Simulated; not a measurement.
Ti: response to strain

The parent structure is Ti in the hcp (Mg type) structure (space group P6_3/mmc, No. 194; a = 2.8644 Å, c = 4.5373 Å; relaxed with 0.1 eV smearing). Axes: x lies along a and z along c of the hexagonal cell.

Strains are applied to the cell and any free atomic positions relax.

All numbers come from DFT with LDA, PAW potentials and a 420 eV plane-wave cutoff, no SOC.

Notes on the quantities. pressure: mean of the normal stresses, compression positive. largest internal atomic displacement: at ±0.50 % strain the dash stands for a small shift that is not listed, not for zero.

| change | largest internal atomic displacement | volume per atom | pressure |
|---|---|---|---|
| base | – | 16.12 Å³ | 0.0 GPa |
| uniaxial strain ε_xx = −2.50 % | 0.037 Å | 15.72 Å³ | 3.3 GPa |
| uniaxial strain ε_xx = −1.50 % | 0.020 Å | 15.88 Å³ | 1.9 GPa |
| uniaxial strain ε_xx = −1.00 % | 0.014 Å | 15.96 Å³ | 1.3 GPa |
| uniaxial strain ε_xx = −0.50 % | – | 16.04 Å³ | 0.6 GPa |
| uniaxial strain ε_xx = +0.50 % | – | 16.20 Å³ | -0.6 GPa |
| uniaxial strain ε_xx = +1.00 % | 0.012 Å | 16.28 Å³ | -1.2 GPa |
| uniaxial strain ε_xx = +1.50 % | … | 16.36 Å³ | … |
| uniaxial strain ε_xx = +2.00 % | 0.024 Å | 16.44 Å³ | -2.4 GPa |
| uniaxial strain ε_xx = +3.00 % | 0.034 Å | 16.60 Å³ | -3.5 GPa |

### Question
What belongs in the blanks?

### Answer

- uniaxial strain ε_xx = +1.50 %, largest internal atomic displacement: 0.018 Å
- uniaxial strain ε_xx = +1.50 %, pressure: -1.8 GPa

Stability against distortions was not tested. The final runs are not spin-polarised.
